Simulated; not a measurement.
## SnO, response to strain

Base system: SnO (space group P4/nmm, No. 129; a = 3.769 Å, c = 4.557 Å; layered, stacked along the Cartesian z axis; relaxed with 0.1 eV smearing). Axes: x, y, z lie along a, b, c of the conventional cell.

Strains are applied to the cell and any free atomic positions relax; under biaxial strain the out-of-plane vector relaxes too.

Computed with plane-wave PAW DFT at the PBEsol-D3(BJ) level (unnamed code 420 eV), no spin-orbit coupling.

Candidates:
(a) biaxial strain −1.20 %, plane normal [001], relaxed out of plane
(b) biaxial strain −3.00 %, plane normal [001], relaxed out of plane
(c) biaxial strain −1.80 %, plane normal [001], relaxed out of plane
(d) biaxial strain −0.60 %, plane normal [001], relaxed out of plane

Problem. Order them by out-of-plane strain, highest first.

Solution. (b) biaxial strain −3.00 %, plane normal [001], relaxed out of plane (+1.68 %), (c) biaxial strain −1.80 %, plane normal [001], relaxed out of plane (+1.05 %), (a) biaxial strain −1.20 %, plane normal [001], relaxed out of plane (+0.72 %), (d) biaxial strain −0.60 %, plane normal [001], relaxed out of plane (+0.36 %)

No phonon test of stability was made. The final runs are not spin-polarised.
